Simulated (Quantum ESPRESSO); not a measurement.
**Short convergence ladders for Mo (Im-3m, 1 atom in the cell)**

```yaml
crystal:
  lattice:
    - [1.56713, 1.56713, 1.56713]
    - [-1.56713, 1.56713, 1.56713]
    - [-1.56713, -1.56713, 1.56713]
  atoms:
    - { symbol: Mo, position: [0.00000, 0.00000, 0.00000] }
```

Base method: LDA (PZ), GBRV 1.5 ultrasoft (LDA) pseudopotentials (plane waves; Quantum ESPRESSO).

Base settings: ecutwfc = 40 Ry; ecutrho = 320 Ry; occupations = smearing; smearing = fermi-dirac; degauss = 0.0073499 Ry; potentials = {Mo: mo_lda_v1.uspp.F.UPF}; K_POINTS = automatic 15 15 15 0 0 0; conv_thr = 1e-09 Ry.

The count of work is k-points × plane waves × bands × iterations; it is no time. Core times come from one kind of shared machine, to one figure; runs under 30 s give none.

**The width of Fermi-Dirac smearing**

In this ladder: K_POINTS = automatic 24 24 24 0 0 0.

Narrow widths need finer meshes than wide ones, so the last steps can hold mesh noise.

Only quantities that move along the ladder and can be compared are tabulated; pressure and forces are left out, as mesh noise rules them at narrow widths.

```tsv
degauss	free energy less the last step's (meV/atom)	energy extrapolated to zero width less the last step's (meV/atom)
0.073499 Ry	-1487.25	140.36
0.036749 Ry	-302.19	41.77
0.02205 Ry	-90.63	7.06
0.0147 Ry	-32.65	1.24
0.0073499 Ry	0.00	0.00
```

Widest degauss that holds the free energy within 5 meV/atom: not settled: the last two steps still differ by 33 meV/atom, over half the tolerance, so the ladder does not show it.

Widest degauss that holds the energy extrapolated to zero width within 2 meV/atom: not settled: the last two steps still differ by 1.2 meV/atom, over half the tolerance, so the ladder does not show it.

The extrapolation to zero width removes most of the smearing's effect on the energy.

**The width of Methfessel-Paxton smearing**

In this ladder: smearing = methfessel-paxton; K_POINTS = automatic 24 24 24 0 0 0.

Narrow widths need finer meshes than wide ones, so the last steps can hold mesh noise.

Only quantities that move along the ladder and can be compared are tabulated; pressure and forces are left out, as mesh noise rules them at narrow widths.

```csv
degauss,free energy less the last step's (meV/atom)
0.036749 Ry,1.17
0.02205 Ry,-0.06
0.0147 Ry,-0.13
0.0073499 Ry,-0.08
0.0036749 Ry,0.00
```

Widest degauss that holds the free energy within 0.5 meV/atom of the last step, with all finer ones: 0.02205 Ry; the step before is off by 1.2 meV/atom.

**The mesh under tetrahedron occupations**

In this ladder: occupations = tetrahedra_opt; smearing = default; degauss = default.

Only quantities that move along the ladder and can be compared are tabulated.

| K_POINTS | free energy less the last step's (meV/atom) | pressure (GPa) | count of work / last | core time / last (rough) |
|---|---|---|---|---|
| automatic 6 6 6 0 0 0 | 109.14 | -4.38 | 0.028 | – |
| automatic 8 8 8 0 0 0 | 66.83 | -4.77 | 0.027 | – |
| automatic 9 9 9 0 0 0 | 45.19 | -5.29 | 0.028 | – |
| automatic 12 12 12 0 0 0 | 18.10 | -5.94 | 0.068 | – |
| automatic 18 18 18 0 0 0 | 4.91 | -6.22 | 0.18 | – |
| automatic 22 22 22 0 0 0 | 1.97 | -6.30 | 0.31 | 0.2 |
| automatic 28 28 28 0 0 0 | 0.62 | -6.33 | 0.51 | 0.7 |
| automatic 34 34 34 0 0 0 | 0.00 | -6.35 | 1.0 | 1 |

Coarsest K_POINTS that holds the pressure within 0.5 GPa of the last step, with all finer ones: automatic 12 12 12 0 0 0, at 0.068 of the last step's count of work; the step before is off by 1.1 GPa.

Coarsest K_POINTS that holds the free energy within 1 meV/atom: not settled: the last two steps still differ by 0.62 meV/atom, over half the tolerance, so the ladder does not show it.

On the base run: the starting cell has typed, rounded lattice constants, without a prior relaxation at this level. Its lattice was rescaled by up to half a per cent. Spin polarisation is off. In the base run, with a pressure of about -6 GPa the cell is away from its equilibrium volume at this level.

Left out of this page: 4 runs of the series outside the window shown, repeating another row's setting, or not comparable; 1 run of the series unsound by tests on forces, stress, charge or solver warnings; 1 run of the series failed or unconverged.
